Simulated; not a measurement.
Take ZnS in the wurtzite structure (space group P6_3mc, No. 186; a = 3.7822 Å, c = 6.2077 Å) as the base. Axes: x lies along a and z along c of the hexagonal cell.

Level of theory: DFT with PBEsol, PAW potentials and a 420 eV plane-wave cutoff, without spin-orbit coupling.

Before the change:

```
Item                                 Result
---------------------  --------------------
Band gap                            2.15 eV
Valence-band top at Γ  0.00, 0.00, -0.09 eV
```

Modification: a free-standing slab of 3 layers (12 atoms, 4 a layer) is cut normal to the y axis, with 15 Å of vacuum and the in-plane cell held at bulk.

Q: What does the calculation give for the excess energy per area of both faces after the change?

A: The excess energy per area of both faces (slab less bulk energy over the cell's area: twice a surface energy) is 0.95 J/m².

Q: What happens to the band gap?

A: The band gap increases by 0.124 eV, from 2.15 eV to 2.28 eV.

Q: Predict the new valence-band top at Γ.

A: The valence-band top at Γ (three highest levels, from the VBM) becomes 0.00, -0.22, -0.32 eV (base: 0.00, 0.00, -0.09 eV).

Slab and bulk use different k-meshes, which limits the precision of the excess energy. No phonon test of stability was made.
